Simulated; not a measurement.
## TlBiS2: uniaxial strain ε_xx = +0.60 %

Start from TlBiS2 (space group R-3m, No. 166; a = 4.157 Å, c = 22.334 Å (hexagonal axes)). Axes: x lies along a and z along c of the hexagonal cell.

Perturbation: uniaxial strain ε_xx = +0.60 %, all other strain components held at zero, atoms relaxed at fixed cell.

Calculations: Kohn–Sham DFT with the PBE functional, run with PAW and 420 eV plane waves, no spin-orbit coupling. Settings: 9×9×9 k-points, 0.05 eV Fermi–Dirac smearing.

- Volume per atom = 28.02 Å³ (base 27.86 Å³)
- Space group = C2/m (No. 12) (base R-3m (No. 166))
- Shortest interatomic distance = 2.867 Å (base 2.866 Å)
- Energy relative to the base (free energy F) = +0.2 meV/atom
- Pressure (mean of the normal stresses, compression positive) = -0.25 GPa (base 0.00 GPa)
- Band gap = 0.50 eV (base 0.50 eV)
- Gap character = direct at Γ (base direct at Γ)
- Electron mass = 0.22 mₑ along z, 0.15 mₑ across (at Γ) (base 0.21 mₑ along c, 0.15 mₑ across (at Γ))
- Valence-band top at Γ (three highest levels, from the VBM) = 0.00, -1.40, -1.42 eV (base 0.00, -1.44, -1.44 eV)
- Stress (xx, yy, zz, yz, xz, xy; compression positive) = (-0.45, -0.13, -0.15, -0.06, 0.00, 0.00) GPa

Final structure:

```
CELL_PARAMETERS angstrom
      2.09106     1.20008     7.44473
     -2.09106     1.20008     7.44473
      0.00000    -2.40015     7.44473
ATOMIC_POSITIONS crystal
  Tl 0.50000 0.50000 0.50000
  Bi 0.00000 0.00000 0.00000
  S  0.26378 0.26378 0.26243
  S  0.73622 0.73622 0.73757
```

With Bi and Tl present, leaving out spin-orbit coupling can change the band edges. Masses are band curvatures over ±0.01 Å⁻¹ around the edge. Stability against distortions was not tested. k-point labels follow each cell's own Brillouin zone.
